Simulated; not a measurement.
Cell and atoms of amorphous Ti₂₀O₄₃Sb₂:

```yaml
crystal:
  lattice:
    - [9.55060, 0.21768, 0.02136]
    - [0.21768, 9.26961, 0.14592]
    - [0.02136, 0.14592, 9.58530]
  atoms:
    - { symbol: Ti, position: [0.44851, 0.42807, 0.70286] }
    - { symbol: Ti, position: [0.95249, 0.69409, 0.95793] }
    - { symbol: Ti, position: [0.92012, 0.31630, 0.31794] }
    - { symbol: Ti, position: [0.62976, 0.82500, 0.49324] }
    - { symbol: Ti, position: [0.29638, 0.70668, 0.63743] }
    - { symbol: Ti, position: [0.77146, 0.51705, 0.64713] }
    - { symbol: Ti, position: [0.61946, 0.96233, 0.21756] }
    - { symbol: Ti, position: [0.09182, 0.31222, 0.98692] }
    - { symbol: Ti, position: [0.13700, 0.00304, 0.45170] }
    - { symbol: Ti, position: [0.86248, 0.65055, 0.24831] }
    - { symbol: Ti, position: [0.30172, 0.16173, 0.76150] }
    - { symbol: Ti, position: [0.27815, 0.61831, 0.99346] }
    - { symbol: Ti, position: [0.62393, 0.36840, 0.37816] }
    - { symbol: Ti, position: [0.36159, 0.78061, 0.30754] }
    - { symbol: Ti, position: [0.57986, 0.92055, 0.78686] }
    - { symbol: Ti, position: [0.74876, 0.18251, 0.97754] }
    - { symbol: Ti, position: [0.62931, 0.58128, 0.96502] }
    - { symbol: Ti, position: [0.92371, 0.79188, 0.66471] }
    - { symbol: Ti, position: [0.30855, 0.98673, 0.07094] }
    - { symbol: Ti, position: [0.45015, 0.31503, 0.07311] }
    - { symbol: O, position: [0.61778, 0.77514, 0.91096] }
    - { symbol: O, position: [0.72908, 0.90399, 0.64755] }
    - { symbol: O, position: [0.89773, 0.37902, 0.59148] }
    - { symbol: O, position: [0.05669, 0.19552, 0.39455] }
    - { symbol: O, position: [0.86578, 0.61564, 0.78424] }
    - { symbol: O, position: [0.96840, 0.29122, 0.13341] }
    - { symbol: O, position: [0.46009, 0.36010, 0.27673] }
    - { symbol: O, position: [0.97988, 0.75404, 0.13937] }
    - { symbol: O, position: [0.35208, 0.60729, 0.81080] }
    - { symbol: O, position: [0.19095, 0.13264, 0.98728] }
    - { symbol: O, position: [0.50524, 0.69887, 0.40411] }
    - { symbol: O, position: [0.90687, 0.25966, 0.88791] }
    - { symbol: O, position: [0.47242, 0.85393, 0.15359] }
    - { symbol: O, position: [0.48615, 0.81634, 0.64460] }
    - { symbol: O, position: [0.60695, 0.43040, 0.56041] }
    - { symbol: O, position: [0.64244, 0.34221, 0.03826] }
    - { symbol: O, position: [0.98531, 0.91541, 0.50481] }
    - { symbol: O, position: [0.73478, 0.80739, 0.29516] }
    - { symbol: O, position: [0.26229, 0.83204, 0.47172] }
    - { symbol: O, position: [0.24497, 0.80668, 0.99805] }
    - { symbol: O, position: [0.46496, 0.55230, 0.05346] }
    - { symbol: O, position: [0.80058, 0.60116, 0.06061] }
    - { symbol: O, position: [0.75934, 0.04795, 0.11776] }
    - { symbol: O, position: [0.66740, 0.09766, 0.83926] }
    - { symbol: O, position: [0.13374, 0.29528, 0.77452] }
    - { symbol: O, position: [0.19708, 0.06623, 0.62429] }
    - { symbol: O, position: [0.74312, 0.48883, 0.29992] }
    - { symbol: O, position: [0.41115, 0.25004, 0.63251] }
    - { symbol: O, position: [0.75485, 0.22190, 0.36909] }
    - { symbol: O, position: [0.00461, 0.50573, 0.31887] }
    - { symbol: O, position: [0.10969, 0.71687, 0.66841] }
    - { symbol: O, position: [0.24583, 0.37988, 0.11262] }
    - { symbol: O, position: [0.56339, 0.99221, 0.39729] }
    - { symbol: O, position: [0.39411, 0.32348, 0.87849] }
    - { symbol: O, position: [0.40277, 0.00571, 0.84699] }
    - { symbol: O, position: [0.46305, 0.12061, 0.11086] }
    - { symbol: O, position: [0.79718, 0.67308, 0.52876] }
    - { symbol: O, position: [0.33391, 0.53003, 0.56564] }
    - { symbol: O, position: [0.23576, 0.97126, 0.24688] }
    - { symbol: O, position: [0.26673, 0.63178, 0.23521] }
    - { symbol: O, position: [0.94433, 0.85916, 0.84450] }
    - { symbol: O, position: [0.62330, 0.49414, 0.79481] }
    - { symbol: O, position: [0.09605, 0.54476, 0.95588] }
    - { symbol: Sb, position: [0.96852, 0.19641, 0.69144] }
    - { symbol: Sb, position: [0.23703, 0.43549, 0.32417] }
```

Methods: PBE, scalar-relativistic without spin-orbit coupling; r2SCAN, scalar-relativistic without spin-orbit coupling; HSE06, scalar-relativistic without spin-orbit coupling. Neutral PBE cell, which sets geometry, pressure and energy: sampling: a 2×2×2 Γ-centred mesh; Fermi-Dirac width 0.02 eV; no spin polarisation. Exact exchange is cut at the faces of this 9 Å cell, which leaves hybrid gaps a finite-size error.

Preparation: random packing, a CHGNet melt and quench, and a DFT relaxation. O atoms were pushed apart during the dynamics, to hinder bonds among them. The hot cell started wider than the set density and was brought back towards it in steps. It is the lowest in DFT energy of 2 quenches. It is a model cell: composition and starting density were chosen by hand, and all elements were melted together. No dispersion term was used. The quench was far faster than any real one, so the model tends to hold more defects than a real film. One small periodic cell is one sample of the glass; other quenches scatter about these values. Volume and shape were free in the relaxation.

Question: Give the pressure and the spacing of the highest filled and lowest empty levels.

Answer: 
```yaml
Pressure on a 2×2×2 Γ-centred mesh: 0.00 GPa
Largest force and stress component on that mesh (the relaxation ran on the zone centre alone): 0.11 eV/Å and 0.1 GPa
Level gap on a 2×2×2 Γ-centred mesh (PBE): 2.35 eV
Level gap at the zone centre (PBE): 2.45 eV
Level gap at the zone centre (r2SCAN): 2.69 eV
Level gap at the zone centre (HSE06): 3.68 eV
Distance between the nearest levels spread over more than a fifth of the atoms or a third of the atoms of their main element (six at least) (PBE, zone centre): 2.59 eV
```

Question: At PBE and the zone centre, how localised are the states just below and above the Fermi level (participation number: the atoms over which a state spreads)?

Answer: The highest filled state is spread over 11.1 atoms' worth, largest on Sb65, with weights by element (charge in smoothed Voronoi cells) O 0.70, Sb 0.22, Ti 0.08. The lowest empty state is spread over 4.6 atoms' worth, largest on Ti8, with weights by element (charge in smoothed Voronoi cells) Ti 0.83, O 0.17, Sb 0.00.

At PBE the levels at the empty edge of the gap are localised (band-tail or defect states).

Neighbours within Ti-Ti 3.12 Å, Ti-O 2.54 Å, Ti-Sb 3.09 Å, O-O 1.58 Å, O-Sb 2.46 Å, Sb-Sb 3.25 Å count as bonded. Two cations that share two anions don't count as bonded, nor two that share one unless they lie closer than Ti-Ti 3.04 Å, Ti-Sb 3.01 Å, Sb-Sb 2.97 Å.

Added carriers, by the program with PBE, scalar-relativistic without spin-orbit coupling on the zone centre alone. Charged cells keep the cell fixed and stand in a uniform background, with no image correction, at a width of 0.01 eV; where the count is odd the moment is locked at 1 μB, unless the neutral cell bore moments. Each starts from the undistorted neutral geometry alone. PBE's self-interaction favours spread-out carriers, so it can miss traps that a hybrid finds.

Question: What happens at PBE when the cell takes an extra electron and the atoms relax?

Answer: Relaxation lowers the charged cell by 0.09 eV. The largest moves are O56 0.07 Å, O26 0.07 Å, O52 0.07 Å, O32 0.07 Å. The level that holds the added charge spreads over 7.6 atoms' worth, most on Ti8 (weight 0.28): a partly localised carrier. No bond crosses its cut-off with a change of over 0.15 Å (metal-metal contacts aside). Made neutral again at that geometry, the cell lies +0.13 eV from the neutral start.

Question: What happens at PBE when the cell takes a hole and the atoms relax?

Answer: Relaxation lowers the charged cell by 0.37 eV. The largest moves are O58 0.21 Å, O47 0.18 Å, O50 0.18 Å, Ti5 0.15 Å. The level that was emptied spreads over 8.4 atoms' worth, most on Sb65 (weight 0.26): a partly localised carrier. No bond crosses its cut-off with a change of over 0.15 Å (metal-metal contacts aside). Made neutral again at that geometry, the cell lies +0.61 eV from the neutral start.
